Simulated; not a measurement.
Start from MgO in the rock salt structure (space group Fm-3m, No. 225; a = 4.159 Å). Axes: x, y, z lie along the cube axes.

Level of theory: LDA, no SOC.

Strains are applied to the cell and any free atomic positions relax; under biaxial strain the out-of-plane vector relaxes too.

One change was made to it. Results:

The band gap rises by 0.303 eV (5.03 eV → 5.34 eV); the energy increases by 14 meV/atom.

Question: What was done to the base?
A) biaxial strain +2.00 %, plane normal [001], relaxed out of plane
B) biaxial strain −1.50 %, plane normal [001], relaxed out of plane
C) biaxial strain −1.00 %, plane normal [001], relaxed out of plane
D) biaxial strain −2.50 %, plane normal [001], relaxed out of plane
E) biaxial strain +2.50 %, plane normal [001], relaxed out of plane

Answer: D, biaxial strain −2.50 %, plane normal [001], relaxed out of plane. For comparison, the band gap in the other runs: biaxial strain −1.00 %, plane normal [001], relaxed out of plane gives 5.16 eV; biaxial strain +2.50 %, plane normal [001], relaxed out of plane gives 4.64 eV; biaxial strain +2.00 %, plane normal [001], relaxed out of plane gives 4.72 eV; biaxial strain −1.50 %, plane normal [001], relaxed out of plane gives 5.22 eV.

No phonon test of stability was made.
